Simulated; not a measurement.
Base system: Rh in the fcc (Cu type) structure (space group Fm-3m, No. 225; a = 3.832 Å; relaxed with 0.1 eV smearing). Axes: x, y, z lie along the cube axes.

(Cell as relaxed with PBE.)

Levels (PAW, earlier PAW set): PBE (420 eV, no spin-orbit coupling); r2SCAN (500 eV, no spin-orbit coupling).

Each level relaxes its own structure.

```
base                      PBE    r2SCAN
-------------------  --------  --------
volume per atom      14.07 Å³  13.74 Å³
lattice parameter a   3.832 Å   3.802 Å
band gap                 zero      zero
```

Perturbation: compressive biaxial strain of 4.16 % in the plane normal to [111], as in epitaxy on a mismatched substrate; the out-of-plane cell vector and the atoms relax.

| quantity | PBE | r2SCAN |
|---|---|---|
| ratio −ε⊥/ε∥ | 0.58 | … |
| pressure (mean of the normal stresses, compression positive) | 20.2 GPa | … |
| energy relative to the base (free energy F) | +100 meV/atom | … |

**Question.** Predict the r2SCAN column.

**Answer.** 
- ratio −ε⊥/ε∥, r2SCAN: 0.60
- pressure (mean of the normal stresses, compression positive), r2SCAN: 21.8 GPa
- energy relative to the base (free energy F), r2SCAN: +106 meV/atom

PBE's pressure lies 1.6 GPa below r2SCAN's; PBE's energy relative to the base lies 5.8 meV/atom below r2SCAN's. Neither level is exact; r2SCAN is the comparison here, not a measurement.

Stability against distortions was not tested. The final runs are not spin-polarised.
